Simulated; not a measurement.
Mo vacancy + Se vacancy (V_Mo+V_Se) in monolayer 1H MoSe2 (start: the Mo site; Se 2.54 Å away; 48-site cell, 3×3×1 Γ-centred sampling), charge 0. Level of theory: PBE, PAW (plane waves to 420 eV).

| Item | Result |
|---|---|
| total energy of the defect cell | -243907.9137 eV |
| total energy of the perfect cell | -254339.6276 eV |
| μ(Se) in trigonal Se, atoms added −1 | -5469.0792 eV |
| μ(Mo) in bcc Mo, atoms added −1 | -4956.0204 eV |
| Δμ(Se), Mo-rich | -1.024 eV |
| Δμ(Mo), Mo-rich | 0.000 eV |

Q: Work out the formation energy.

A: E_f = E(defect) − E(perfect) − Σ n μ = 10431.714 − (10426.124) = 5.59 eV.
